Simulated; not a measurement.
Consider K2S in the anti-fluorite structure (space group Fm-3m, No. 225).

```
CELL_PARAMETERS angstrom
      0.00000     3.73098     3.73098
      3.73098     0.00000     3.73098
      3.73098     3.73098     0.00000
ATOMIC_POSITIONS crystal
  K  0.25000 0.25000 0.25000
  K  0.75000 0.75000 0.75000
  S  0.00000 0.00000 0.00000
```

Cartesian axes are those of the cell as printed.

Level of theory: PBE/PAW, without spin-orbit coupling.

For the base:

| Quantity | Value |
|---|---|
| Valley order | Γ 2.32 eV; X along ⟨100⟩ 3.50 eV |
| Pressure | 0.01 GPa |
| Smallest direct gap | 2.50 eV |
| Shortest interatomic distance | 3.231 Å |

Now apply this change: uniaxial strain ε_zz = −0.50 %, all other strain components held at zero; the atoms relax in the strained cell.

Task: What happens to the valley order, pressure, smallest direct gap and shortest interatomic distance?

Result: The valley order (the lowest conduction-band minima on the path, energy above the VBM, named in the base's zone) changes from Γ 2.32 eV; X along ⟨100⟩ 3.50 eV to Γ 2.33 eV; X along [100] 3.50 eV; X along [001] 3.51 eV; the pressure (mean of the normal stresses, compression positive) rises by 0.09 GPa to 0.10 GPa; the smallest direct gap grows by 0.01 eV to 2.51 eV; the shortest interatomic distance drops by 0.005 Å (3.231 Å → 3.226 Å).

Whether these cells are dynamically stable was not tested.
